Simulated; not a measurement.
Surface energy of the (221) surface of fcc Al in its 1x1 cell, outermost plane spacing 0.67 Å in the ideal cut, worked from total energies, which count from the potentials' own zero.

Method: PBE (plane waves to 420 eV, PAW).

Model: 16-atom slab, 10.1 Å thick at the start (thin: gaps and levels are the slab's own), 13x5x1 mesh, Fermi-Dirac 0.1 eV, dipole correction, all atoms relaxed; start symmetry kept, larger cells not searched; no spin, no spin-orbit, no U.

```csv
quantity,value
"slab, Al16",-8597.1569 eV
"bulk cell, Al, on the slab's in-plane mesh",-537.5022 eV
area of one face,24.506 Å²
```

Task: What surface energy follows, as the mean over the slab's two faces?

Result: the slab holds N = 16 bulk cells, so E(slab) − N·E(bulk) = 2.878 eV. Divided by 2A = 49.01 Å² this is 58.7 meV/Å², and with 1 eV/Å² = 16.02 J/m², γ = 0.94 J/m².
